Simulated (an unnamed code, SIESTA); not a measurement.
## Al2CdS4 (I-4, 7 atoms in the cell) computed with different codes at matched settings

Self-consistent single point.

```xyz
7
Lattice="-2.7949 2.7949 5.0861 2.7949 -2.7949 5.0861 2.7949 2.7949 -5.0861" Properties=species:S:1:pos:R:3 pbc="T T T"
Al     0.0000     2.7949     2.5430
Al     0.0000     0.0000     5.0861
Cd     0.0000     0.0000     0.0000
S     -1.2306     1.3155     3.7205
S      1.3155     1.2306     6.4517
S      4.0255     1.4793    -1.3656
S      1.4793     1.5642     1.3656
```

Shared settings, as the unnamed code writes them: kpoints.mp_grid.grid = 6 6 6; magnetization.spin_orbit = true; scf.occupations.method = fixed. Potentials and cutoffs stand in the table.

```json
[
 {"code": "SIESTA", "model": "GGA PBEsol with spin-orbit coupling, numerical atomic orbitals DZP, PseudoDojo PBEsol fully relativistic norm-conserving potentials (rewritten from UPF to PSML)", "pressure (GPa)": "–", "largest force (eV/Å)": "0.441", "gap on the mesh (eV)": "2.899", "cutoff": "grid 400 Ry"},
 {"code": "unnamed code", "model": "PBEsol with spin-orbit coupling, PAW files made with PBE", "pressure (GPa)": "-0.61", "largest force (eV/Å)": "0.196", "gap on the mesh (eV)": "2.694", "cutoff": "420 eV"}
]
```

A dash marks a value that a program does not give, or that is left out as unsure.

Gaps are read on the mesh.

The spread over the programs that give each value: largest force within 0.245 eV/Å; gap on the mesh within 0.205 eV.

SIESTA uses small atom-centred bases, whose incompleteness enters pressures, forces and empty levels differently from a plane-wave cutoff.

The starting cell comes from a database of computed structures (which also holds hypothetical and non-ambient phases and stackings), without a prior relaxation at this level.

Keys are those of the unnamed code.
